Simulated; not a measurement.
Al2O3(0001)-slab (20 atoms), on its own PBE lattice.

```yaml
crystal:
  lattice:
    - [4.87103, 0.00000, 0.00000]
    - [-2.43552, 4.21844, 0.00000]
    - [0.00000, 0.00000, 26.25700]
  atoms:
    - { symbol: Al, position: [0.00000, 0.00000, 0.41985] }
    - { symbol: Al, position: [0.66667, 0.33333, 0.37582] }
    - { symbol: Al, position: [0.33333, 0.66667, 0.40816] }
    - { symbol: Al, position: [0.66667, 0.33333, 0.49269] }
    - { symbol: O, position: [0.67751, 0.98718, 0.37678] }
    - { symbol: O, position: [0.30967, 0.32249, 0.37678] }
    - { symbol: O, position: [0.64277, 0.66248, 0.45809] }
    - { symbol: O, position: [0.33752, 0.98028, 0.45809] }
    - { symbol: O, position: [0.01972, 0.35723, 0.45809] }
    - { symbol: O, position: [0.01282, 0.69033, 0.37678] }
    - { symbol: Al, position: [0.66667, 0.33333, 0.59184] }
    - { symbol: Al, position: [0.33333, 0.66667, 0.50731] }
    - { symbol: Al, position: [0.00000, 0.00000, 0.58015] }
    - { symbol: Al, position: [0.33333, 0.66667, 0.62418] }
    - { symbol: O, position: [0.35723, 0.33752, 0.54191] }
    - { symbol: O, position: [0.98028, 0.64277, 0.54191] }
    - { symbol: O, position: [0.32249, 0.01282, 0.62322] }
    - { symbol: O, position: [0.98718, 0.30967, 0.62322] }
    - { symbol: O, position: [0.69033, 0.67751, 0.62322] }
    - { symbol: O, position: [0.66248, 0.01972, 0.54191] }
```

Levels used, each named beside its values: PBE+D3(BJ) (plane waves to 420 eV, PAW); r2SCAN (plane waves to 500 eV, PAW). Geometries and values that name no level are of the first. Scalar-relativistic, without spin–orbit coupling; PBE gaps are too small against experiment. Its k-point mesh 9×9×1, Fermi–Dirac width 0.01 eV.

All levels ran on one geometry.

```csv
level,mesh,gap (eV)
PBE,9×9×1,4.85
r2SCAN,9×9×1,5.67
```
